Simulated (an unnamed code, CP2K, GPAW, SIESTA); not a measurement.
# Code comparison for SnSe2 (P-3m1, 3 atoms in the cell)

Band-structure calculation.

```yaml
crystal:
  lattice:
    - [1.90500, -3.29956, 0.00000]
    - [1.90500, 3.29956, 0.00000]
    - [0.00000, 0.00000, 6.14000]
  atoms:
    - { symbol: Sn, position: [0.00000, 0.00000, 0.00000] }
    - { symbol: Se, position: [0.33333, 0.66667, 0.25000] }
    - { symbol: Se, position: [0.66667, 0.33333, 0.75000] }
```

Shared settings, as the unnamed code writes them: kpoints.mp_grid.grid = 7 7 4; scf.occupations.method = fermi_dirac; scf.occupations.width = 0.05 eV. Potentials and cutoffs stand in the table.

```
code                                                                                                                      model  gap along the path (eV)  smallest direct gap (eV)       cutoff
------  -----------------------------------------------------------------------------------------------------------------------  -----------------------  ------------------------  -----------
SIESTA  GGA PBE, numerical atomic orbitals TZP, PseudoDojo PBE standard norm-conserving potentials (rewritten from UPF to PSML)                     0.73                      0.97  grid 300 Ry
unnamed                                                                                                  PBE, default PAW files                        -                      1.11       420 eV
GPAW                                                                               PBE, GPAW PAW datasets PBE (gpaw-data 1.0.1)                     0.73                      1.12       600 eV
CP2K                                                    PBE, GPW, TZVP-MOLOPT-SR-GTH basis, GTH-PBE potentials (GTH_POTENTIALS)                     0.66                      1.03  grid 400 Ry
```

The spread over the programs that give each value: smallest direct gap within 0.15 eV.

SIESTA and CP2K use small atom-centred bases, whose incompleteness enters pressures, forces and empty levels differently from a plane-wave cutoff.

The starting cell has typed, rounded lattice constants, without a prior relaxation at this level.

Left out of this page: Quantum ESPRESSO and Elk (not drawn, or without a comparable value).

Keys are those of the unnamed code.
